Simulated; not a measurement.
The reference is Rh₂Ge (space group Pnma, No. 62; a = 5.515 Å, b = 4.052 Å, c = 7.653 Å).

Structures relaxed with the program, PBE, PAW, cutoff 420 eV, no spin-orbit coupling, earlier PAW set.

Base:

Simulated powder pattern, Co Kα, λ = 1.79026 Å (kinematic, ideal powder, no thermal factors, no anomalous dispersion; the 14 strongest lines at most, above 2 %, up to 2θ = 90°):

```json
[
 {"2θ (°)": "42.24", "I/Imax (%)": "35", "hkl": "(112)"},
 {"2θ (°)": "45.49", "I/Imax (%)": "21", "hkl": "(103)"},
 {"2θ (°)": "46.24", "I/Imax (%)": "56", "hkl": "(210)"},
 {"2θ (°)": "47.17", "I/Imax (%)": "33", "hkl": "(202)"},
 {"2θ (°)": "48.37", "I/Imax (%)": "86", "hkl": "(211)"},
 {"2θ (°)": "48.99", "I/Imax (%)": "100", "hkl": "(013)"},
 {"2θ (°)": "52.43", "I/Imax (%)": "57", "hkl": "(020)"},
 {"2θ (°)": "52.88", "I/Imax (%)": "12", "hkl": "(113)"},
 {"2θ (°)": "57.11", "I/Imax (%)": "24", "hkl": "(203)"},
 {"2θ (°)": "69.42", "I/Imax (%)": "7.2", "hkl": "(204)"},
 {"2θ (°)": "71.90", "I/Imax (%)": "10", "hkl": "(123)"},
 {"2θ (°)": "73.17", "I/Imax (%)": "18", "hkl": "(222)"},
 {"2θ (°)": "81.22", "I/Imax (%)": "17", "hkl": "(223)"},
 {"2θ (°)": "82.55", "I/Imax (%)": "7.6", "hkl": "(401)"}
]
```

One thing is altered: hydrostatic tension (pressure −1 GPa).

**Question.** Where do the lines fall after the change?

**Answer.** 
Simulated powder pattern, Co Kα, λ = 1.79026 Å (kinematic, ideal powder, no thermal factors, no anomalous dispersion; the 14 strongest lines at most, above 2 %, up to 2θ = 90°):

```tsv
2θ (°)	d (Å)	I/Imax (%)	hkl
42.18	2.488	36	(112)
45.42	2.319	21	(103)
46.13	2.285	56	(210)
47.07	2.242	33	(202)
48.26	2.190	87	(211)
48.93	2.161	100	(013)
52.36	2.029	58	(020)
52.80	2.013	12	(113)
57.00	1.876	23	(203)
69.29	1.575	7.2	(204)
71.79	1.527	11	(123)
73.03	1.504	18	(222)
81.06	1.377	17	(223)
82.29	1.360	7.6	(401)
```

The indices refer to the base's conventional cell; one index is shown for lines that coincide.

Load acts through the strain it causes; cell and atoms are relaxed under it. Stability against distortions was not tested. All final runs are without spin polarisation.
